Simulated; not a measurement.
Consider KBr in the rock salt structure (space group Fm-3m, No. 225; a = 6.7052 Å). Axes: x, y, z lie along the cube axes.

Structures relaxed with PBE, scalar-relativistic without spin-orbit coupling.

Base:

Simulated powder pattern, Mo Kα, λ = 0.71073 Å (kinematic, ideal powder, no thermal factors, no anomalous dispersion; the 10 strongest lines at most, above 2 %, up to 2θ = 40°):

```
2θ (°)  I/Imax (%)    hkl
------  ----------  -----
10.53           20  (111)
12.17          100  (200)
17.24           79  (220)
20.25           12  (311)
21.16           29  (222)
24.48           14  (400)
27.42           40  (420)
30.10           29  (422)
37.08           19  (442)
39.17           12  (620)
```

After one change:

Simulated powder pattern, Mo Kα, λ = 0.71073 Å (kinematic, ideal powder, no thermal factors, no anomalous dispersion; the 10 strongest lines at most, above 2 %, up to 2θ = 40°):

```json
[
 {"2θ (°)": "10.51", "I/Imax (%)": "15"},
 {"2θ (°)": "12.19", "I/Imax (%)": "100"},
 {"2θ (°)": "12.31", "I/Imax (%)": "49"},
 {"2θ (°)": "17.09", "I/Imax (%)": "20"},
 {"2θ (°)": "17.36", "I/Imax (%)": "78"},
 {"2θ (°)": "17.45", "I/Imax (%)": "19"},
 {"2θ (°)": "21.11", "I/Imax (%)": "22"},
 {"2θ (°)": "21.41", "I/Imax (%)": "21"},
 {"2θ (°)": "27.52", "I/Imax (%)": "20"},
 {"2θ (°)": "27.69", "I/Imax (%)": "29"}
]
```

**Question.** What was done to the base?
A. strain tensor (xx, yy, zz, yz, xz, xy) = (+1.72, +1.76, −0.03, −1.67, −1.29, −1.61) %
B. uniaxial strain ε_yy = −2.07 %
C. strain tensor (xx, yy, zz, yz, xz, xy) = (−1.60, +1.07, +0.78, +0.24, −0.35, −0.27) %
D. biaxial strain −1.16 %, plane normal [110], relaxed out of plane

**Answer.** D, biaxial strain −1.16 %, plane normal [110], relaxed out of plane. Its volume per atom is 37.15 Å³ against 37.68 Å³, and its space group is Immm (No. 71).

No phonon test of stability was made.
